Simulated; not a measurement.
## NiTe2 in the CdI2 type structure (space group P-3m1, No. 164; non-magnetic; layered, stacked along the Cartesian z axis)

```xyz
3
Lattice="3.8491 0.0000 0.0000 -1.9246 3.3335 0.0000 0.0000 0.0000 5.2821" Properties=species:S:1:pos:R:3 pbc="T T T"
Ni     0.0000     0.0000     0.0000
Te     0.0000     2.2223     1.3018
Te     1.9246     1.1112     3.9804
```

Computed with r2SCAN+rVV10/PAW, no spin-orbit coupling. Settings: 14×14×9 k-points, 0.05 eV Fermi–Dirac smearing.

* **Volume per atom**: 22.59 Å³
* **Density**: 7.69 g/cm³
* **Band gap**: zero
* **Total energy**: -6610.227 eV/atom (σ→0; compares only within this code and set-up)

No phonon test of stability was made. Starting moments died away, wholly or in part, for the base; another magnetic solution may exist. The final runs are not spin-polarised.
